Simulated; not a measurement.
For cubic perovskite CsCaF3, PBE (plane waves, PAW) gives:

| Item | Value |
|---|---|
| lattice parameter a | 4.580 Å |
| cohesive energy | 4.68 eV/atom |

What does HSE06 (PAW) give for the same quantities?


- lattice constant a: 4.546 Å (drops by 0.7 %)
- cohesive energy: 4.55 eV/atom (falls by 0.13 eV/atom)

Changes are worked out from the printed values.

Unless a cell is named, each level is at its own relaxed cell (PBE 19.22, HSE06 18.79 Å³/atom).

Caveats: the relaxation could not lower the start's symmetry, so the cell can be a saddle point above a distorted one (PBE, HSE06). The program's density-functional and Hartree–Fock values are scalar-relativistic unless marked +SOC, with PAW data made under PBE.
